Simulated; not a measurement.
The reference is InSb in the zinc blende structure (space group F-43m, No. 216; a = 6.635 Å).

Computed with PBE (plane waves to 420 eV, PAW, no spin-orbit coupling).

Before the change:

The volume per atom is 36.51 Å³.

It is then changed as follows: N takes the place of Sb on all its sites, then cell and atoms are relaxed.

Question: Predict the new volume per atom.

Answer: The volume per atom shrinks by 20.42 Å³ (36.51 Å³ → 16.09 Å³).

Whether these cells are dynamically stable was not tested. The final runs are not spin-polarised. This is not the structure that InN has at room temperature and ambient pressure.

The program is an electronic-structure code.
